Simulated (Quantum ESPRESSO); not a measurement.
**What a tighter setting buys: ecutwfc, HgS (F-43m, 2 atoms in the cell)**

```xyz
2
Lattice="0.0000 2.9697 2.9697 2.9697 0.0000 2.9697 2.9697 2.9697 0.0000" Properties=species:S:1:pos:R:3 pbc="T T T"
Hg     0.0000     0.0000     0.0000
S      1.4848     1.4848     1.4848
```

Method: PBE, GBRV 1.5 ultrasoft (PBE) pseudopotentials (plane waves; Quantum ESPRESSO).

Base settings: ecutwfc = 40 Ry; ecutrho = 200 Ry; occupations = smearing; smearing = cold; degauss = 0.0099958 Ry; potentials = {Hg: hg_pbe_v1.uspp.F.UPF, S: s_pbe_v1.4.uspp.F.UPF}; K_POINTS = automatic 7 7 7 0 0 0; conv_thr = 1e-10 Ry.

Misses are taken against the tightest run, 80 Ry (ecutrho: 200 Ry → 400 Ry), which need not be fully converged itself. The energy is the free energy per atom.

The count of work is k-points × plane waves × bands × iterations; it is no time, and leaves out set-up, grids and terms that scale otherwise. 

The starting cell comes from a database of computed structures (which also holds hypothetical and non-ambient phases and stackings), without a prior relaxation at this level. The run gives no clean gap (levels at the Fermi energy touch, overlap or are partly filled at this smearing), which alone does not show that the compound is a metal.

The runs (ecutwfc): 16 Ry (ecutrho: 200 Ry → 80 Ry) | 20 Ry (ecutrho: 200 Ry → 100 Ry) | 24 Ry (ecutrho: 200 Ry → 120 Ry) | 28 Ry (ecutrho: 200 Ry → 140 Ry) | 32 Ry (ecutrho: 200 Ry → 160 Ry) | 36 Ry (ecutrho: 200 Ry → 180 Ry) | 40 Ry | 46 Ry (ecutrho: 200 Ry → 230 Ry) | 52 Ry (ecutrho: 200 Ry → 260 Ry) | 60 Ry (ecutrho: 200 Ry → 300 Ry) | 70 Ry (ecutrho: 200 Ry → 350 Ry) | 80 Ry (ecutrho: 200 Ry → 400 Ry).

Problem. Which is the coarsest setting among those run that, with all tighter ones, holds the energy within 20 meV/atom of the reference, and what does it save?

Solution. 24 Ry (ecutrho: 200 Ry → 120 Ry), off by 16 meV/atom; it needs 0.17 of the reference's count of work.

Problem. Which is the coarsest setting among those run that, with all tighter ones, holds the energy within 10 meV/atom of the reference, and what does it save?

Solution. 28 Ry (ecutrho: 200 Ry → 140 Ry), off by 7.6 meV/atom; it needs 0.21 of the reference's count of work.

Problem. What does the step from 20 Ry (ecutrho: 200 Ry → 100 Ry) to 40 Ry buy?

Solution. It takes the miss in the energy from 62 to 4.7 meV/atom, for 2.8 times the count of work.

```csv
ecutwfc,energy less reference (meV/atom),pressure less reference (GPa),count of work / reference
16 Ry (ecutrho: 200 Ry → 80 Ry),650.45,-24.25,0.10
20 Ry (ecutrho: 200 Ry → 100 Ry),61.89,-2.53,0.13
24 Ry (ecutrho: 200 Ry → 120 Ry),15.85,-0.25,0.17
28 Ry (ecutrho: 200 Ry → 140 Ry),7.58,-0.09,0.21
32 Ry (ecutrho: 200 Ry → 160 Ry),4.93,0.01,0.26
36 Ry (ecutrho: 200 Ry → 180 Ry),4.86,0.03,0.30
40 Ry,4.70,0.03,0.36
46 Ry (ecutrho: 200 Ry → 230 Ry),4.50,0.03,0.44
52 Ry (ecutrho: 200 Ry → 260 Ry),3.73,-0.01,0.52
60 Ry (ecutrho: 200 Ry → 300 Ry),1.41,-0.02,0.65
70 Ry (ecutrho: 200 Ry → 350 Ry),0.60,0.04,0.82
80 Ry (ecutrho: 200 Ry → 400 Ry),0.00,0.00,1.0
```
